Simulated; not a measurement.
Model: Si(111) 1x1 surface, 6 top atoms, 3 bilayers, bottom bilayer H-capped and fixed, every top atom capped by H; cell 11.5 x 6.6 Å; two neighbouring H replaced by NH2; about 7 Å thick over the host's atoms, 18 atoms held. Method: PBE-D3(BJ) (plane waves to 420 eV, PAW). k mesh 1 x 2 x 1. Some slab states were started with spin and the others were run without it. Slab thickness, cell and mesh are as stated and are not converged limits. All energies are electronic energies at 0 K, without vibrations. Each state was relaxed from one prepared geometry.

End state of this step: ZrCl4, bound to one N-H group, takes the H of a neighbouring group, which it binds too. Atoms near the product:

```csv
atom,x (Å),y (Å),z (Å)
H(14),0.030,0.145,11.011
H(29),3.633,-0.055,10.933
H(45),-1.975,-3.341,11.042
N(49),2.346,-3.437,11.241
H(50),0.874,-0.851,13.372
H(51),1.592,-3.038,11.828
Zr(a0),3.693,2.451,12.597
Cl(a1),3.935,4.112,14.221
Cl(a2),2.153,0.936,13.678
Cl(a3),5.547,0.868,12.687
Cl(a4),0.061,-1.873,13.227
```

Task: What energy does it take to move HCl into the gas, one a cell, with the surface relaxed behind it, and what are its closest contacts before it leaves?

Result: 0.41 eV. Its closest contacts to the rest of the cell: H(50)...Cl(a2) 2.22 Å, Cl(a4)...H(51) 2.38 Å, H(50)...H(14) 2.70 Å.
